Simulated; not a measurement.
System: fluorite CoSi2. Method: PBE (plane waves, PAW).

A relaxed, unreconstructed slab of the (111) face has 18 atoms, two equal faces of 12.440 Å² each and an energy of -38392.7763 eV. A bulk cell of 9 atoms with the same orientation and in-plane k mesh has -19197.5363 eV. Energies are extrapolated to zero smearing.

Settings: plane-wave cutoff 500 eV, 18×18×1 k mesh (along the axes of the cell as run), Fermi–Dirac smearing 0.05 eV, scalar-relativistic PAW data made under PBE.

Worked out: γ = (E_slab − N E_bulk per atom)/2A = [-38392.7763 − 18 × (-19197.5363/9)]/(2 × 12.440) = 0.0923 eV/Å². With 16.022 J/m² per eV/Å² this is 1.48 J/m², or 1.15 eV per surface cell and face.

The program is a code for electronic structure.
